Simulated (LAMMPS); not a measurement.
LAMMPS 22 Jul 2025, classical MD, MEAM (library.meam): Si, 2744 atoms.

- task: MD, nve
- potential: MEAM, library.meam
- copies of the repeat unit: 7×7×7
- shape (slab and sphere leave vacuum in the box): bulk
- steps: 2000
- timestep: 1 fs
- thermo: 50
- newton: on (default)
- atom_modify sort (bins of 2 Å where set): 1000 (default)
- comm_style: brick (default)
- box: 38.0 × 38.0 × 38.0 Å
- start: generated diamond lattice, warmed in an untimed run

All runs start from one configuration, warmed at this fixed volume for 1000 steps under a thermostat at 100 K. The run at a skin of 2 Å has a mean temperature of 99.0 K and a mean pressure of 0.3 GPa.

Each setting ran once; only counts and results are compared.

With neigh_modify every 1 delay 0 check yes, skins of 0.1, 0.3, 0.5, 1, 1.5, 2, 3 Å were run. Further schedules:
- skin 2 Å, every 10 delay 0 check yes
- skin 1 Å, every 10 delay 0 check yes
- skin 1 Å, every 100 delay 0 check no
- skin 1 Å, every 1 delay 10 check yes
- skin 1 Å, every 20 delay 0 check no
- skin 2 Å, every 1 delay 10 check yes
- skin 0.3 Å, every 20 delay 0 check no

A schedule rebuilds too seldom if it shows a dangerous build, rebuilds less often than the check at every step does at that skin, or fails.

Task: How often does the distance check rebuild the lists at each skin, and which schedules rebuild too seldom?

Result: With the check at every step the rebuilds are 276 at 0.1 Å, 75 at 0.3 Å, 9 at 0.5 Å, 0 at 1 Å, 0 at 1.5 Å, 0 at 2 Å, 0 at 3 Å. No further schedule rebuilds too seldom in this run.

| setting | rebuilds | dangerous builds | list entries an atom | change of the total energy (meV/atom) |
|---|---|---|---|---|
| skin 0.1 Å, every 1 delay 0 check yes | 276 | — | 16.0 | under 0.001 |
| skin 0.3 Å, every 1 delay 0 check yes | 75 | — | 16.0 | under 0.001 |
| skin 0.5 Å, every 1 delay 0 check yes | 9 | — | 21.6 | under 0.001 |
| skin 1 Å, every 1 delay 0 check yes | 0 | — | 28.0 | under 0.001 |
| skin 1.5 Å, every 1 delay 0 check yes | 0 | — | 33.7 | under 0.001 |
| skin 2 Å, every 1 delay 0 check yes | 0 | — | 45.7 | under 0.001 |
| skin 3 Å, every 1 delay 0 check yes | 0 | — | 71.8 | under 0.001 |
| skin 2 Å, every 10 delay 0 check yes | 0 | 0 | 45.7 | under 0.001 |
| skin 1 Å, every 10 delay 0 check yes | 0 | 0 | 28.0 | under 0.001 |
| skin 1 Å, every 100 delay 0 check no | 20 | not counted | 28.0 | under 0.001 |
| skin 1 Å, every 1 delay 10 check yes | 0 | 0 | 28.0 | under 0.001 |
| skin 1 Å, every 20 delay 0 check no | 100 | not counted | 28.0 | under 0.001 |
| skin 2 Å, every 1 delay 10 check yes | 0 | 0 | 45.7 | under 0.001 |
| skin 0.3 Å, every 20 delay 0 check no | 100 | not counted | 16.0 | under 0.001 |

List entries are as LAMMPS prints them (Ave neighs/atom).
